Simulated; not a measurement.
## Predicting a run: zincblende GaN (F-43m), biaxial stress in the (001) plane (tension)

Cell and atoms relaxed with PBEsol to each stress σ (compression positive); gaps by r2SCAN with spin-orbit coupling, rigid bands (plane waves, PAW). Unloaded cell: a = 3.1806 Å, b = 3.1806 Å, c = 3.1806 Å, α = 60.00°, β = 60.00°, γ = 60.00°.

```csv
σ (GPa),strain along [100] (%),gap (eV)
0,0,2.166
-8.00,3.50,1.766
-12.00,5.62,1.555
-16.00,8.01,1.337
```

Task: Fit E_g = 2.166 eV + aσ + bσ² and ε = cσ + dσ² to the loaded rows by least squares.

Result: a = 0.0482 eV/GPa, b = -2.26e-04 eV/GPa²; c = -0.374 %/GPa, d = 0.00794 %/GPa².

Task: One run was withheld, at σ = -4.00 GPa. Predict its gap and its strain along [100], then set them beside the run.

Result: E_g = 2.166 + (0.0482)(-4.00) + (-2.26e-04)(-4.00)² = 1.970 eV and ε = (-0.374)(-4.00) + (0.00794)(-4.00)² = 1.62 %. The run gave 1.970 eV and 1.64 %, misses of 0.000 eV and 0.02 percentage points.

Gaps are resolved to about 0.01 eV; third decimals are kept for the arithmetic. Every relaxation keeps the zincblende phase (space group I-4m2 under this load), so a transition, a distortion that breaks the symmetry or fracture can't show.

GaN (F-43m) is not the form stable at room temperature and pressure; it is a metastable, high-pressure, high- or low-temperature or hypothetical form.
